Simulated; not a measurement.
Take HfO2 (space group Pca2_1, No. 29; a = 5.2944 Å, b = 5.0698 Å, c = 5.1018 Å) as the base. Axes: x, y, z lie along a, b, c of the conventional cell.

All numbers come from plane-wave PAW DFT at the PBE level (unnamed code 420 eV), no spin-orbit coupling, earlier PAW set.

Before the change:

| Quantity | Value |
|---|---|
| Gap character | indirect, Γ → k = (0.200, 0.400, 0.400) in the run's primitive reciprocal basis |

Now apply this change: the cell is compressed by 3.08 % along y with no lateral relaxation; the atoms relax in the strained cell.

Q: Predict the new energy relative to the base, gap character and stress.

A: The energy rises by 13 meV/atom; the gap character goes from indirect, Γ → k = (0.200, 0.400, 0.400) in the run's primitive reciprocal basis to indirect, Γ → k = (0.125, 0.500, 0.000), on the line S–Y near Y; the stress (xx, yy, zz, yz, xz, xy; compression positive) comes out as (4.52, 11.89, 4.05, 0.00, 0.00, 0.00) GPa.

With Hf present, leaving out spin-orbit coupling can change the band edges. The band edges are the extremes among the sampled k-points (a 5 × 5 × 5 mesh and a band path), so the exact place of the conduction-band minimum is approximate. No phonon test of stability was made. This is not the structure that HfO2 has at room temperature and ambient pressure.
